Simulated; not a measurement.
BeSe under load (space group I-4m2), r2SCAN with spin-orbit coupling, rigid bands. Condition of this run: biaxial stress xx = yy = 1 GPa (compression positive) (the target of the relaxation). Band gap 2.92 eV, N_c = 1.29e19 cm⁻³ and N_v = 1.30e19 cm⁻³ at 300 K, conductivity masses along x (a = (0.00, 2.56, 2.59) Å; b = (2.56, 0.00, 2.59) Å; c = (2.56, 2.56, 0.00) Å) of 0.411 mₑ (electrons) and 0.590 mₑ (holes). Take k_BT = 0.02585 eV.

Q: A film of it is 8 nm thick, with its normal along the direction named. Estimate the confinement energies in an infinite well.

A: ħ²π²/(2m t²) = 0.376 eV·nm²/(m/mₑ × t²) gives 14.3 meV for electrons and 9.96 meV for holes, so the gap would widen to about 2.94 eV. Finite barriers and nonparabolic bands lower this, and with several valleys or bands the heaviest mass along the normal sets the lowest level, not this average.

Q: Find the intrinsic carrier density and the intrinsic Fermi level.

A: n_i = √(N_c N_v) exp(−E_g/2k_BT) = 1.29e19 × exp(−56.48) = 3.8e-6 cm⁻³. The level lies (k_BT/2) ln(N_v/N_c) = 0 meV from mid-gap (positive towards the conduction band). Each 0.1 eV added to the gap lowers n_i by a factor of 6.9.

Q: What thermal injection velocity √(2k_BT/πm) limits a ballistic channel along the direction named?

A: 8.39e6 cm/s for electrons and 7.00e6 cm/s for holes, a ratio of √(m_h/m_e) = 1.20, for dilute carriers.

Rigid bands with the computed gap; masses take one relaxation time for all states.
